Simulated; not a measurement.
A structure of Bi2Te3 on CdI2 (CdI2 octahedral (1T); with I of the lower layer towards Te of the upper; layers strained to one cell) off equilibrium:

```yaml
crystal:
  lattice:
    - [4.24647, 0.00000, 0.00000]
    - [-2.12323, 3.67755, 0.00000]
    - [0.00000, 0.00000, 31.94000]
  atoms:
    - { symbol: I, position: [0.66667, 0.33333, 0.28178] }
    - { symbol: Cd, position: [0.00000, 0.00000, 0.33563] }
    - { symbol: I, position: [0.33333, 0.66667, 0.38948] }
    - { symbol: Te, position: [0.00000, 0.00000, 0.48654] }
    - { symbol: Bi, position: [0.66667, 0.33333, 0.53976] }
    - { symbol: Te, position: [0.33333, 0.66667, 0.60238] }
    - { symbol: Bi, position: [0.00000, 0.00000, 0.66500] }
    - { symbol: Te, position: [0.66667, 0.33333, 0.71822] }
```

These are PBE (plane waves to 420 eV, PAW) values and carry that method's errors. Scalar-relativistic, without spin–orbit coupling. Its k-point mesh 9×9×1, Fermi–Dirac width 0.01 eV. A dipole correction is on.

### Question
What forces act on the atoms (eV/Å, in the order given)?

### Answer
```json
[
 {"atom": "I1", "Fx": "0.000", "Fy": "0.000", "Fz": "-0.172"},
 {"atom": "Cd2", "Fx": "0.000", "Fy": "0.000", "Fz": "-0.045"},
 {"atom": "I3", "Fx": "0.000", "Fy": "0.000", "Fz": "-0.015"},
 {"atom": "Te4", "Fx": "0.000", "Fy": "0.000", "Fz": "-0.612"},
 {"atom": "Bi5", "Fx": "0.000", "Fy": "0.000", "Fz": "0.159"},
 {"atom": "Te6", "Fx": "0.000", "Fy": "0.000", "Fz": "-0.001"},
 {"atom": "Bi7", "Fx": "0.000", "Fy": "0.000", "Fz": "-0.097"},
 {"atom": "Te8", "Fx": "0.000", "Fy": "0.000", "Fz": "0.783"}
]
```
